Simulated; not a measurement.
# Uncharged defects in Si (diamond)

Each row is a formation energy against the perfect crystal and the reservoirs in brackets; V_X is an empty X site, X_Y an X atom on a Y site, X_i an atom off the sites. Values in eV.

Plane-wave PAW calculations with the program, its default PAW set, cutoff 420 eV, 500 eV for r2SCAN. The structures are at rest with PBE+D3(BJ), within the held lattices; other levels are single points on them. Neutral cells; Fermi-Dirac smearing of at most 0.05 eV in the solids, energies taken to zero width. The lattices are those relaxed with PBE+D3(BJ), so at other levels the solids can be strained, which adds to the spread. Larger cells are relaxed from a start prepared with the learned potential CHGNet, on a coarser mesh till forces fall under 0.03 eV/Å, which some starts already meet. A dispersion term (D3(BJ), or D4 for r2SCAN) was computed beside these levels and is taken off wherever the name lacks it. The PAW files were made for PBE and serve at the other functionals too. Space groups of crystals are read within 0.01 Å. Nuclei at rest; no vibrational terms. The structures are the rest points that the relaxations reached, not proven lowest. Spin-orbit coupling is left out. No correction for cell size. Mesh and cell size may move defect energies by 0.1 eV or more.

```csv
system,PBE,PBE+D3(BJ),r2SCAN,r2SCAN+D4
Sb_Si (216 sites; Sb (R-3m)),1.16,1.01,1.15,…
Te_Si + Te_i + V_Si (128 sites; V_Si amid 4 Si; Te_i amid 6 Si and 1 Te; 1.0 Å apart; Te (P3₁21)),3.31,2.94,3.54,3.41
Te_Si (128 sites; Te (P3₁21)),1.98,1.79,2.14,2.08
P_Si (216 sites; P (black phosphorus)),0.12,0.17,0.19,0.21
P_Si + V_Si (64 sites; V_Si amid 4 Si; 2.3 Å apart; P (black phosphorus)),2.32,2.33,2.78,2.77
```

Question: Complete the blanks.

Answer: 
- Sb_Si (216 sites; Sb (R-3m)), r2SCAN+D4: 1.09
